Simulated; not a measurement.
Starting geometry of a relaxation of a model of amorphous Ge28Se28B3, as a machine-learned potential (CHGNet) left it. It is a model cell: composition and starting density were chosen by hand, and all elements were melted together.

```
B3Ge28Se28
1.0
   11.33653     0.00000     0.00000
    0.00000    11.33653     0.00000
    0.00000     0.00000    11.33653
Ge Se B
28 28 3
Cartesian
  7.01056   4.77424   8.69037
  7.16812   7.75763   8.78126
 10.16898   0.19985   4.52033
  8.27817   9.26745   0.83114
 10.65156   4.42921   5.32558
  9.66757   2.55604   6.58233
  3.59289  10.34822   5.92123
  9.21851   1.18284   9.75456
 11.23835   9.52001   9.57997
  6.96871   6.64053  11.00931
  0.92248   7.85210   7.36749
  5.37942   6.51032   2.86195
  4.17337   2.06505   9.27169
  8.99057   0.20661   1.45469
  1.71785   5.41948   3.41042
  4.53154   1.53052   4.16536
  5.52678   3.09607   1.86917
 11.05196   3.46519  11.00141
  1.56061   4.59259   8.75410
  7.05625   0.00664   6.41437
  2.19332   6.06060   0.06458
  0.13770   9.06295   2.17032
  6.89512   7.46952   6.38632
  2.03141  10.82588   2.93448
  1.48365   3.95494   1.31031
 11.08996   0.75188   7.48908
  3.14144   2.24329   1.99888
  0.17275   7.18321  10.46166
  6.29515   1.54623  11.30761
  1.56596   4.47142   6.23523
  5.78455   9.94836   8.38504
  1.66032   2.06279   9.32216
  4.99026   5.24978   0.51600
  2.73734   8.89865   8.90607
  7.56482   2.05127   8.09435
  4.51966   4.44120   8.63602
 11.30457  10.97635   0.39844
 10.38005   5.16500   9.27999
  9.48506  10.32607   6.68801
  6.90175   4.77526   6.17112
  8.32960   1.76701   4.53291
  4.12118   4.65084   3.95606
  3.48424   1.37732   6.42555
  7.75769   5.86673   3.30312
  9.34665   9.47425   3.55718
  8.99917   3.31833   1.01922
  8.72586   9.74077   9.74404
  9.85329   6.70853   5.98561
  4.43238   7.51536   6.30980
  3.17759   0.09198   0.87403
  1.38615   9.34540   5.41677
  2.44929   7.57701   2.13098
  5.23389  10.45049   4.10158
  0.66335   1.53032   3.50363
  5.95687   8.71963   0.72930
 10.00302   7.24882   1.08485
  4.15076   9.14064   7.49170
  8.03188   6.17221   5.24827
  8.27972   1.65703   0.18213
```

The numbers are results of PBE-D3(BJ), scalar-relativistic without spin-orbit coupling, PAW (unnamed code default set, large-core Se) (plane waves to 420 eV), not measurements. Sampling: one k-point at (1/4, 1/4, 1/4); Fermi-Dirac width 0.05 eV; collinear spin, started from a total moment of 1 μB (the moments died out). One k-point is coarse where levels lie close to the Fermi energy, as here: forces can move by some tenths of an eV/Å on a denser mesh. The cell may change its volume, not its shape.

Neighbours within Ge-Ge 2.85 Å, Ge-Se 2.86 Å, Ge-B 2.45 Å, Se-Se 2.76 Å, Se-B 2.45 Å, B-B 2.02 Å count as bonded.

**Question.** What does the relaxation do?

**Answer.** The energy falls by 122 meV/atom in 36 steps, and the largest force component goes from 1.59 to 0.028 eV/Å. The calculation finished and met its thresholds. The volume changes by +1.4 %, to 1477.5 Å³ (the energy change holds a step of up to some meV/atom where a fresh plane-wave basis is taken at the new cell). Stress components of up to 0.6 GPa stay. Mean coordination at one set of cut-offs (metal atoms count anions alone where O, N, F or Cl are present): Ge 3.29 to 3.46, Se 2.43 to 2.61, B 4.00 to 4.00.

**Question.** Which 12 atoms move most, and how (Å, apart from the cell's own change and a common shift)?

**Answer.** 
```
atom     dx     dy     dz
----  -----  -----  -----
Se30   0.27   1.66   0.23
Ge19   1.22   1.10   0.03
Ge25  -0.19  -0.55  -1.29
Ge10   0.18  -0.89   1.06
Se32   0.01   1.25  -0.37
Ge15  -0.17  -1.19  -0.30
Se48   0.23   0.11  -1.12
Ge27  -0.30  -0.51  -0.90
Se52  -0.59  -0.82   0.19
Se54   0.87  -0.33  -0.42
Se40   0.95  -0.06   0.31
Ge16   0.56   0.57   0.61
```
